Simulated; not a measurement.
A periodic model of amorphous Ti20O39Cl2: The frame is taken from the quench, at a set temperature of 300 K (mean kinetic temperature of the stretch 312 K), run with the CHGNet potential and a short-range wall. Oxygen atoms were pushed apart under 1.9 Å during the dynamics, to hinder bonds among them. The volume is set by the preparation, not predicted. It is a model cell: composition and starting density were chosen by hand, and all elements were melted together. The stretch lasted under a few ps.

```yaml
crystal:
  lattice:
    - [9.18810, 0.00000, 0.00000]
    - [0.00000, 9.18810, 0.00000]
    - [0.00000, 0.00000, 9.18810]
  atoms:
    - { symbol: Ti, position: [0.27906, 0.08307, 0.00667] }
    - { symbol: Ti, position: [0.59406, 0.55472, 0.47219] }
    - { symbol: Ti, position: [0.75515, 0.98064, 0.40400] }
    - { symbol: Ti, position: [0.01259, 0.27207, 0.34668] }
    - { symbol: Ti, position: [0.38216, 0.29788, 0.34349] }
    - { symbol: Ti, position: [0.95206, 0.69160, 0.62847] }
    - { symbol: Ti, position: [0.08431, 0.32246, 0.73647] }
    - { symbol: Ti, position: [0.23959, 0.64172, 0.35830] }
    - { symbol: Ti, position: [0.45664, 0.37030, 0.72977] }
    - { symbol: Ti, position: [0.87938, 0.62737, 0.33327] }
    - { symbol: Ti, position: [0.16273, 0.03223, 0.61477] }
    - { symbol: Ti, position: [0.85741, 0.98724, 0.80505] }
    - { symbol: Ti, position: [0.27067, 0.44808, 0.06374] }
    - { symbol: Ti, position: [0.60744, 0.48419, 0.09755] }
    - { symbol: Ti, position: [0.57288, 0.06779, 0.10599] }
    - { symbol: Ti, position: [0.84717, 0.24945, 0.00061] }
    - { symbol: Ti, position: [0.97307, 0.58064, 0.95154] }
    - { symbol: Ti, position: [0.36351, 0.97789, 0.36539] }
    - { symbol: Ti, position: [0.66407, 0.66538, 0.83662] }
    - { symbol: Ti, position: [0.52257, 0.99394, 0.68123] }
    - { symbol: O, position: [0.67420, 0.56069, 0.28712] }
    - { symbol: O, position: [0.22830, 0.61612, 0.16072] }
    - { symbol: O, position: [0.54955, 0.95798, 0.47290] }
    - { symbol: O, position: [0.98794, 0.25665, 0.14657] }
    - { symbol: O, position: [0.19221, 0.12054, 0.79786] }
    - { symbol: O, position: [0.65693, 0.27068, 0.08404] }
    - { symbol: O, position: [0.49966, 0.15618, 0.28663] }
    - { symbol: O, position: [0.79974, 0.46885, 0.94803] }
    - { symbol: O, position: [0.09666, 0.41735, 0.94405] }
    - { symbol: O, position: [0.28925, 0.24494, 0.11285] }
    - { symbol: O, position: [0.52911, 0.18502, 0.71051] }
    - { symbol: O, position: [0.46317, 0.04915, 0.93617] }
    - { symbol: O, position: [0.27527, 0.37828, 0.68314] }
    - { symbol: O, position: [0.58087, 0.66034, 0.01716] }
    - { symbol: O, position: [0.33747, 0.94044, 0.64448] }
    - { symbol: O, position: [0.94303, 0.62936, 0.14039] }
    - { symbol: O, position: [0.76845, 0.65183, 0.56364] }
    - { symbol: O, position: [0.03893, 0.21666, 0.57740] }
    - { symbol: O, position: [0.23055, 0.12025, 0.42172] }
    - { symbol: O, position: [0.92332, 0.18956, 0.82357] }
    - { symbol: O, position: [0.01798, 0.90326, 0.65243] }
    - { symbol: O, position: [0.88214, 0.42152, 0.37646] }
    - { symbol: O, position: [0.59081, 0.83696, 0.79578] }
    - { symbol: O, position: [0.87015, 0.12759, 0.36428] }
    - { symbol: O, position: [0.87114, 0.74654, 0.82538] }
    - { symbol: O, position: [0.43097, 0.65836, 0.44850] }
    - { symbol: O, position: [0.66880, 0.93209, 0.20996] }
    - { symbol: O, position: [0.77115, 0.04386, 0.97384] }
    - { symbol: O, position: [0.57205, 0.54023, 0.70860] }
    - { symbol: O, position: [0.19597, 0.40031, 0.35968] }
    - { symbol: O, position: [0.04390, 0.65801, 0.45050] }
    - { symbol: O, position: [0.23036, 0.83905, 0.39402] }
    - { symbol: O, position: [0.50349, 0.36634, 0.49405] }
    - { symbol: O, position: [0.87026, 0.83354, 0.37913] }
    - { symbol: O, position: [0.41743, 0.43479, 0.92578] }
    - { symbol: O, position: [0.74624, 0.02364, 0.64900] }
    - { symbol: O, position: [0.36815, 0.97039, 0.15868] }
    - { symbol: O, position: [0.99614, 0.50637, 0.69321] }
    - { symbol: O, position: [0.45051, 0.45125, 0.22163] }
    - { symbol: Cl, position: [0.19192, 0.68411, 0.85313] }
    - { symbol: Cl, position: [0.06480, 0.95676, 0.06894] }
```

Computed with PBE, scalar-relativistic without spin-orbit coupling (plane waves to 420 eV, PAW). Sampling: the zone centre alone; Fermi-Dirac width 0.02 eV; no spin polarisation.

**Question.** What static pressure (without the ions' kinetic part) does the frame have on this sampling and cutoff?

**Answer.** 1.44 GPa

**Question.** Give the DFT forces beside those of the CHGNet potential, and the mean absolute difference of the components.

**Answer.** 
```json
[
 {"atom": "Ti1", "Fx": "-1.14", "Fy": "-1.64", "Fz": "-1.20", "Fx CHGNet": "-0.91", "Fy CHGNet": "-1.20", "Fz CHGNet": "-0.93"},
 {"atom": "Ti2", "Fx": "-1.54", "Fy": "-0.39", "Fz": "1.35", "Fx CHGNet": "-0.78", "Fy CHGNet": "-0.04", "Fz CHGNet": "1.10"},
 {"atom": "Ti3", "Fx": "-0.91", "Fy": "0.11", "Fz": "-0.69", "Fx CHGNet": "-1.10", "Fy CHGNet": "-0.14", "Fz CHGNet": "-0.48"},
 {"atom": "Ti4", "Fx": "-1.28", "Fy": "1.19", "Fz": "0.73", "Fx CHGNet": "-0.95", "Fy CHGNet": "1.13", "Fz CHGNet": "0.98"},
 {"atom": "Ti5", "Fx": "-0.77", "Fy": "1.10", "Fz": "0.83", "Fx CHGNet": "-0.81", "Fy CHGNet": "1.02", "Fz CHGNet": "0.81"},
 {"atom": "Ti6", "Fx": "0.12", "Fy": "-0.22", "Fz": "0.90", "Fx CHGNet": "0.14", "Fy CHGNet": "0.02", "Fz CHGNet": "0.76"},
 {"atom": "Ti7", "Fx": "-0.20", "Fy": "-0.40", "Fz": "-0.84", "Fx CHGNet": "0.03", "Fy CHGNet": "-0.04", "Fz CHGNet": "-0.63"},
 {"atom": "Ti8", "Fx": "0.26", "Fy": "-0.17", "Fz": "0.19", "Fx CHGNet": "-0.04", "Fy CHGNet": "-0.29", "Fz CHGNet": "0.27"},
 {"atom": "Ti9", "Fx": "0.50", "Fy": "-0.56", "Fz": "-0.19", "Fx CHGNet": "0.79", "Fy CHGNet": "-0.52", "Fz CHGNet": "-0.31"},
 {"atom": "Ti10", "Fx": "-0.29", "Fy": "-0.30", "Fz": "-1.72", "Fx CHGNet": "-0.26", "Fy CHGNet": "-0.26", "Fz CHGNet": "-1.35"},
 {"atom": "Ti11", "Fx": "-0.12", "Fy": "0.80", "Fz": "0.98", "Fx CHGNet": "-0.23", "Fy CHGNet": "0.74", "Fz CHGNet": "0.66"},
 {"atom": "Ti12", "Fx": "-0.12", "Fy": "0.30", "Fz": "-0.66", "Fx CHGNet": "0.11", "Fy CHGNet": "0.01", "Fz CHGNet": "-1.04"},
 {"atom": "Ti13", "Fx": "0.64", "Fy": "-0.54", "Fz": "-0.97", "Fx CHGNet": "0.28", "Fy CHGNet": "-0.39", "Fz CHGNet": "-0.79"},
 {"atom": "Ti14", "Fx": "-0.16", "Fy": "-0.60", "Fz": "1.14", "Fx CHGNet": "-0.09", "Fy CHGNet": "-0.34", "Fz CHGNet": "0.81"},
 {"atom": "Ti15", "Fx": "1.16", "Fy": "-1.13", "Fz": "1.17", "Fx CHGNet": "1.27", "Fy CHGNet": "-0.95", "Fz CHGNet": "0.66"},
 {"atom": "Ti16", "Fx": "0.74", "Fy": "-0.47", "Fz": "1.04", "Fx CHGNet": "0.48", "Fy CHGNet": "-0.30", "Fz CHGNet": "1.01"},
 {"atom": "Ti17", "Fx": "0.49", "Fy": "0.94", "Fz": "0.00", "Fx CHGNet": "0.16", "Fy CHGNet": "0.89", "Fz CHGNet": "0.00"},
 {"atom": "Ti18", "Fx": "1.44", "Fy": "-0.27", "Fz": "-0.80", "Fx CHGNet": "0.97", "Fy CHGNet": "-0.29", "Fz CHGNet": "-0.40"},
 {"atom": "Ti19", "Fx": "-0.03", "Fy": "1.32", "Fz": "-0.63", "Fx CHGNet": "0.45", "Fy CHGNet": "1.04", "Fz CHGNet": "-0.39"},
 {"atom": "Ti20", "Fx": "1.02", "Fy": "-0.59", "Fz": "0.13", "Fx CHGNet": "0.92", "Fy CHGNet": "-0.60", "Fz CHGNet": "0.25"},
 {"atom": "O21", "Fx": "0.86", "Fy": "0.71", "Fz": "-0.45", "Fx CHGNet": "0.59", "Fy CHGNet": "0.61", "Fz CHGNet": "-0.62"},
 {"atom": "O22", "Fx": "0.42", "Fy": "0.50", "Fz": "1.02", "Fx CHGNet": "0.37", "Fy CHGNet": "0.44", "Fz CHGNet": "0.82"},
 {"atom": "O23", "Fx": "-0.81", "Fy": "-0.05", "Fz": "0.24", "Fx CHGNet": "-0.64", "Fy CHGNet": "-0.09", "Fz CHGNet": "0.09"},
 {"atom": "O24", "Fx": "-1.14", "Fy": "0.25", "Fz": "-0.73", "Fx CHGNet": "-0.97", "Fy CHGNet": "0.27", "Fz CHGNet": "-0.83"},
 {"atom": "O25", "Fx": "0.10", "Fy": "0.61", "Fz": "0.55", "Fx CHGNet": "0.17", "Fy CHGNet": "0.52", "Fz CHGNet": "0.64"},
 {"atom": "O26", "Fx": "0.11", "Fy": "0.49", "Fz": "-0.24", "Fx CHGNet": "0.16", "Fy CHGNet": "0.41", "Fz CHGNet": "-0.29"},
 {"atom": "O27", "Fx": "0.18", "Fy": "-0.08", "Fz": "0.25", "Fx CHGNet": "0.30", "Fy CHGNet": "-0.31", "Fz CHGNet": "0.09"},
 {"atom": "O28", "Fx": "-0.75", "Fy": "-0.23", "Fz": "-0.03", "Fx CHGNet": "-0.62", "Fy CHGNet": "-0.45", "Fz CHGNet": "-0.05"},
 {"atom": "O29", "Fx": "0.11", "Fy": "-0.43", "Fz": "0.73", "Fx CHGNet": "0.24", "Fy CHGNet": "-0.49", "Fz CHGNet": "0.70"},
 {"atom": "O30", "Fx": "-0.35", "Fy": "0.99", "Fz": "0.36", "Fx CHGNet": "-0.32", "Fy CHGNet": "0.95", "Fz CHGNet": "0.30"},
 {"atom": "O31", "Fx": "-0.36", "Fy": "1.69", "Fz": "0.27", "Fx CHGNet": "-0.38", "Fy CHGNet": "1.56", "Fz CHGNet": "0.26"},
 {"atom": "O32", "Fx": "-0.27", "Fy": "0.18", "Fz": "-0.88", "Fx CHGNet": "-0.11", "Fy CHGNet": "0.22", "Fz CHGNet": "-0.74"},
 {"atom": "O33", "Fx": "-1.16", "Fy": "0.12", "Fz": "-0.33", "Fx CHGNet": "-1.23", "Fy CHGNet": "0.02", "Fz CHGNet": "-0.32"},
 {"atom": "O34", "Fx": "0.45", "Fy": "-0.61", "Fz": "-0.15", "Fx CHGNet": "0.24", "Fy CHGNet": "-0.44", "Fz CHGNet": "0.13"},
 {"atom": "O35", "Fx": "-0.70", "Fy": "0.04", "Fz": "-0.57", "Fx CHGNet": "-0.52", "Fy CHGNet": "-0.10", "Fz CHGNet": "-0.49"},
 {"atom": "O36", "Fx": "-0.29", "Fy": "0.00", "Fz": "0.22", "Fx CHGNet": "-0.18", "Fy CHGNet": "0.02", "Fz CHGNet": "0.21"},
 {"atom": "O37", "Fx": "0.07", "Fy": "-0.20", "Fz": "-1.05", "Fx CHGNet": "-0.38", "Fy CHGNet": "-0.24", "Fz CHGNet": "-0.93"},
 {"atom": "O38", "Fx": "0.43", "Fy": "0.21", "Fz": "-0.22", "Fx CHGNet": "0.23", "Fy CHGNet": "0.30", "Fz CHGNet": "-0.61"},
 {"atom": "O39", "Fx": "1.51", "Fy": "0.30", "Fz": "-0.47", "Fx CHGNet": "1.04", "Fy CHGNet": "0.36", "Fz CHGNet": "-0.50"},
 {"atom": "O40", "Fx": "0.17", "Fy": "0.79", "Fz": "0.11", "Fx CHGNet": "0.13", "Fy CHGNet": "0.60", "Fz CHGNet": "0.18"},
 {"atom": "O41", "Fx": "-0.24", "Fy": "-0.10", "Fz": "0.18", "Fx CHGNet": "-0.24", "Fy CHGNet": "-0.20", "Fz CHGNet": "0.22"},
 {"atom": "O42", "Fx": "1.46", "Fy": "-0.05", "Fz": "0.08", "Fx CHGNet": "1.34", "Fy CHGNet": "-0.18", "Fz CHGNet": "0.07"},
 {"atom": "O43", "Fx": "0.32", "Fy": "-0.55", "Fz": "-0.29", "Fx CHGNet": "0.11", "Fy CHGNet": "-0.37", "Fz CHGNet": "-0.41"},
 {"atom": "O44", "Fx": "0.03", "Fy": "0.26", "Fz": "0.26", "Fx CHGNet": "0.03", "Fy CHGNet": "0.20", "Fz CHGNet": "0.17"},
 {"atom": "O45", "Fx": "-0.78", "Fy": "-0.71", "Fz": "1.03", "Fx CHGNet": "-0.72", "Fy CHGNet": "-0.51", "Fz CHGNet": "1.08"},
 {"atom": "O46", "Fx": "-0.10", "Fy": "-0.85", "Fz": "-0.33", "Fx CHGNet": "-0.14", "Fy CHGNet": "-0.63", "Fz CHGNet": "-0.33"},
 {"atom": "O47", "Fx": "-0.46", "Fy": "1.10", "Fz": "0.12", "Fx CHGNet": "-0.35", "Fy CHGNet": "0.86", "Fz CHGNet": "0.26"},
 {"atom": "O48", "Fx": "-0.74", "Fy": "0.54", "Fz": "0.10", "Fx CHGNet": "-0.71", "Fy CHGNet": "0.43", "Fz CHGNet": "0.30"},
 {"atom": "O49", "Fx": "0.09", "Fy": "-0.29", "Fz": "-0.47", "Fx CHGNet": "-0.08", "Fy CHGNet": "-0.27", "Fz CHGNet": "-0.44"},
 {"atom": "O50", "Fx": "0.09", "Fy": "0.44", "Fz": "-0.39", "Fx CHGNet": "0.06", "Fy CHGNet": "0.45", "Fz CHGNet": "-0.16"},
 {"atom": "O51", "Fx": "1.91", "Fy": "-1.21", "Fz": "-0.17", "Fx CHGNet": "1.78", "Fy CHGNet": "-1.22", "Fz CHGNet": "-0.24"},
 {"atom": "O52", "Fx": "-0.29", "Fy": "-0.93", "Fz": "-0.63", "Fx CHGNet": "-0.02", "Fy CHGNet": "-0.49", "Fz CHGNet": "-0.56"},
 {"atom": "O53", "Fx": "0.35", "Fy": "1.02", "Fz": "-0.03", "Fx CHGNet": "0.11", "Fy CHGNet": "0.65", "Fz CHGNet": "0.03"},
 {"atom": "O54", "Fx": "-0.23", "Fy": "-1.16", "Fz": "-0.08", "Fx CHGNet": "-0.20", "Fy CHGNet": "-0.91", "Fz CHGNet": "-0.07"},
 {"atom": "O55", "Fx": "0.35", "Fy": "-0.18", "Fz": "1.25", "Fx CHGNet": "0.46", "Fy CHGNet": "-0.05", "Fz CHGNet": "1.20"},
 {"atom": "O56", "Fx": "0.79", "Fy": "-0.85", "Fz": "0.12", "Fx CHGNet": "0.82", "Fy CHGNet": "-0.66", "Fz CHGNet": "0.00"},
 {"atom": "O57", "Fx": "-0.02", "Fy": "-0.26", "Fz": "0.98", "Fx CHGNet": "-0.19", "Fy CHGNet": "-0.58", "Fz CHGNet": "0.89"},
 {"atom": "O58", "Fx": "-0.44", "Fy": "-0.26", "Fz": "0.59", "Fx CHGNet": "-0.21", "Fy CHGNet": "-0.43", "Fz CHGNet": "0.59"},
 {"atom": "O59", "Fx": "-0.96", "Fy": "-0.47", "Fz": "-1.14", "Fx CHGNet": "-0.92", "Fy CHGNet": "-0.37", "Fz CHGNet": "-1.03"},
 {"atom": "Cl60", "Fx": "0.22", "Fy": "0.89", "Fz": "-0.12", "Fx CHGNet": "0.28", "Fy CHGNet": "0.57", "Fz CHGNet": "-0.12"},
 {"atom": "Cl61", "Fx": "0.29", "Fy": "-0.14", "Fz": "-0.47", "Fx CHGNet": "0.25", "Fy CHGNet": "0.05", "Fz CHGNet": "-0.48"}
]
```
(forces in eV/Å)
Mean absolute difference 0.150 eV/Å against an r.m.s. DFT component of 0.70 eV/Å.
